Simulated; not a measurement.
The reference is Rh in the fcc (Cu type) structure (space group Fm-3m, No. 225; a = 3.7800 Å).

Modification: W takes the place of Rh on all its sites, then cell and atoms are relaxed.

Levels (PAW): PBEsol (420 eV, scalar-relativistic without spin-orbit coupling); r2SCAN (500 eV, without spin-orbit coupling).

The geometry is relaxed with PBEsol.

PBEsol pressure: 0.0 GPa

What does r2SCAN give at this geometry for the pressure?

The pressure goes from zero to 4.5 GPa.

The other levels were not relaxed again; they use the same geometry. Swap products start from the parent's structure and symmetry; they can be hypothetical, and stability was not tested. No spin polarisation for W.
